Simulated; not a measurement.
Terminations of the (0001) surface of hcp Ti, measured from the surface 'clean 1x1'. Atoms come from or go to: Ag: fcc Ag, Al: fcc Al, Ga: alpha gallium, Ge: germanium, In: tetragonal indium, Mo: bcc Mo, Re: hcp Re, Ti: hcp Ti, V: bcc V, Zn: hcp Zn. ΔE is the energy of forming the row's surface from that one (negative: more stable at these reservoirs); the vacuum level's shift is aligned on the shared bottom. No zero-point or thermal terms. These are constructed structures in small cells; real faces may alloy, dewet or reconstruct in larger ones, and not all known structures of the face are among them. Slabs of about 12 Å with all that they carry, Fermi-Dirac smearing of 0.1 eV. Bottom of the slabs: a bare face, its two planes held. Relaxed from the named starts with such symmetry as they have, on meshes of like density; energies extrapolated to zero smearing; no spin-orbit coupling, no U. Spin-polarised runs, if any, are marked in brackets, and their order is one that fits the cell; the others ran without spin. A dash marks a value that is undefined for that row (no clear gap, or no work function of a gapped slab) or was not read reliably on its mesh.

Calculation: PBE (plane waves to 420 eV, PAW).

| surface | atoms added per 1x1 | ΔE per 1x1 (eV) | shift of the vacuum level (eV) | work function (eV) |
|---|---|---|---|---|
| a layer of Ga in place of the second plane | +1 Ga, -1 Ti | [?] | -0.05 | 4.34 |
| a layer of Al in place of the third plane | +1 Al, -1 Ti | -0.58 | 0.01 | 4.43 |
| (√3x√3)R30° surface alloy, Ag on one Ti site of the top plane | +0.333 Ag, -0.333 Ti | -0.11 | -0.24 | 4.15 |
| a pseudomorphic layer of In in the host's stacking | +1 In | -0.62 | -0.30 | 4.08 |
| clean 1x1 | none | 0.00 | 0.00 | 4.39 |
| a pseudomorphic layer of V in the host's stacking [spin, 2.6 μB a cell] | +1 V | [?] | -0.43 | 3.83 |
| a layer of Re in place of the third plane | +1 Re, -1 Ti | 0.17 | 0.07 | 4.46 |
| a layer of Mo in place of the second plane | +1 Mo, -1 Ti | 0.48 | -0.23 | 4.17 |
| (√3x√3)R30° surface alloy, Al on one Ti site of the top plane | +0.333 Al, -0.333 Ti | -0.41 | -0.07 | 4.32 |
| one row in 2 of the top plane missing | -0.5 Ti | 0.24 | -1.07 | 3.32 |
| (√3x√3)R30° surface alloy, Ge on one Ti site of the top plane | +0.333 Ge, -0.333 Ti | -0.63 | -0.25 | 4.14 |
| a layer of Zn in place of the second plane | -1 Ti, +1 Zn | 0.15 | -0.09 | 4.30 |

### Question
Complete the blanks.

### Answer

- a layer of Ga in place of the second plane, ΔE per 1x1 (eV): -0.48
- a pseudomorphic layer of V in the host's stacking [spin, 2.6 μB a cell], ΔE per 1x1 (eV): 0.54
